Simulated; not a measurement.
**Si (R-3m): band-edge transport data**

Here is the system:

```xyz
2
Lattice="-0.0246 2.6981 2.6981 2.6981 -0.0246 2.6981 2.6981 2.6981 -0.0246" Properties=species:S:1:pos:R:3 pbc="T T T"
Si     1.3464     1.3464     1.3464
Si    -0.0035    -0.0035    -0.0035
```

All values below come from PBEsol with spin-orbit coupling, rigid bands (plane waves, PAW). Condition of this run: uniaxial stress along [111] of 2 GPa (compression positive) (the target of the relaxation). Geometry: cell and atoms relaxed with PBEsol, then loaded as said.

band gap: 0.35 eV
electron conductivity mass (300 K, dilute): 0.29 mₑ
hole conductivity mass (300 K, dilute): 0.29 mₑ
effective density of states N_c (300 K): 3.3e19 cm⁻³
effective density of states N_v (300 K): 7.2e18 cm⁻³
density-of-states mass, electrons: 1.20 mₑ
density-of-states mass, holes: 0.44 mₑ
Seebeck coefficient, n-type 1e19 cm⁻³, 300 K: -319 μV/K
best n-type power factor at 300 K for τ = 10 fs (along a cubic axis; densities from 1e16 to 1e21 cm⁻³ tried, whether or not they can be reached): 18.9 μW/(cm·K²) at 1e20 cm⁻³
Seebeck coefficient, p-type 1e19 cm⁻³, 300 K: 245 μV/K
best p-type power factor at 300 K for τ = 10 fs (along a cubic axis; densities from 1e16 to 1e21 cm⁻³ tried, whether or not they can be reached): 14.8 μW/(cm·K²) at 3e20 cm⁻³

The three cubic axes are equivalent under this stress, but they are not the principal directions: electrons conduct best across [111], holes along it.

Rigid bands; masses and Seebeck coefficients take one relaxation time τ for all states and one kind of carrier; polarons and phonon drag are left out.
